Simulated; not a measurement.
The structure below was relaxed with PBE, without spin-orbit coupling, earlier PAW set.

```
CdTe
1.0
    0.00000     3.30927     3.30927
    3.30927     0.00000     3.30927
    3.30927     3.30927     0.00000
Te Cd
1 1
Direct
  0.75000   0.75000   0.75000
  0.00000   0.00000   0.00000
```

### Question
Find the space group and the Wyckoff positions. Any equivalent choice of origin and axes will do.

### Answer
Space group F-43m (No. 216); a = b = c = 6.6185 Å, α = β = γ = 90.00°

```csv
atom,site,symmetry,x,y,z
Te,4c,-43m,0.2500,0.2500,0.2500
Cd,4a,-43m,0.0000,0.0000,0.0000
```

In the axes of the cell above, Te sits at (0.75, 0.75, 0.75), which is site 4d. Turning the axes by 90° about one of them gives the equivalent description in the table, with Te on 4c.

Stability against distortions was not tested. The cell was made from CdS by this change: S → Te.
